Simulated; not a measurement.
# (CdO)6/(LuN)6 rock salt (001) superlattice on CdO

A (001) superlattice of 6 layers of CdO and 6 of LuN (both in the rock salt type), in-plane lattice that of CdO; the cell holds Cd6O6Lu6N6.

Levels used, each named beside its values: PBE (plane waves to 420 eV, PAW); HSE06 (plane waves to 420 eV, PAW); HSE06 with spin-orbit coupling (plane waves to 420 eV, PAW). Geometries and values that name no level are of the first. Values not marked SOC have no spin–orbit coupling; PBE gaps are too small against experiment. Its k-point mesh 9×9×1, Fermi–Dirac width 0.01 eV. HSE06 ran on meshes of its own (5×5×1); its edges and gaps are taken over the mesh and over extra points off it, mostly where PBE has its edges.

period: 28.55 Å
in-plane lattice vector: 3.371 Å
PBE gap of the superlattice over the mesh and listed points off it: closed, bands overlapping by 0.4 eV
HSE06 gap of the superlattice over the mesh and listed points off it: none (filled and empty bands already touch at a point of the mesh)
HSE06+SOC gap of the superlattice over the mesh and listed points off it: 0.10 eV (not a settled gap: with bands this close, the coarse 5×5×1 mesh can miss a smaller gap between its points or open a false one, so the superlattice may still be a semimetal)

```xyz
24
Lattice="3.3711 0.0000 0.0000 0.0000 3.3711 0.0000 0.0000 0.0000 28.5485" Properties=species:S:1:pos:R:3 pbc="T T T"
Cd     0.0000     0.0000     0.0078
O      1.6856     1.6856    -0.0268
Cd     1.6856     1.6856     2.3939
O      0.0000     0.0000     2.3542
Cd     0.0000     0.0000     4.7753
O      1.6856     1.6856     4.7667
Cd     1.6856     1.6856     7.1624
O      0.0000     0.0000     7.1709
Cd     0.0000     0.0000     9.5438
O      1.6856     1.6856     9.5834
Cd     1.6856     1.6856    11.9298
O      0.0000     0.0000    11.9645
Lu     0.0000     0.0000    14.2534
N      1.6856     1.6856    14.3524
Lu     1.6856     1.6856    16.6663
N      0.0000     0.0000    16.6736
Lu     0.0000     0.0000    19.0496
N      1.6856     1.6856    19.0556
Lu     1.6856     1.6856    21.4365
N      0.0000     0.0000    21.4305
Lu     0.0000     0.0000    23.8198
N      1.6856     1.6856    23.8125
Lu     1.6856     1.6856    26.2328
N      0.0000     0.0000    26.1337
```
